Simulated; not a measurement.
The parent structure is Al2O3 in the corundum structure (space group R-3c, No. 167; a = 4.809 Å, c = 13.124 Å (hexagonal axes)). Axes: x lies along a and z along c of the hexagonal cell.

All numbers come from PBE (PAW, spin-orbit coupling left out).

For the base:

| Quantity | Value |
|---|---|
| Electron mass | 0.38 mₑ along c, 0.36 mₑ across (at Γ) |

The change: the cell is stretched by 0.75 % along z with no lateral relaxation, atoms relaxed at fixed cell.

Task: How does this affect the electron mass?

Result: The electron mass goes from 0.38 mₑ along c, 0.36 mₑ across (at Γ) to 0.37 mₑ (at Γ).

Task: What happens to the stress?

Result: The stress (xx, yy, zz, yz, xz, xy; compression positive) is (-0.77, -0.77, -3.35, 0.00, 0.00, 0.00) GPa.

The levels and masses belong to the bands next to the band gap. The cells carry an imposed strain or load. Masses are band curvatures over ±0.01 Å⁻¹ around the edge. No phonon test of stability was made.
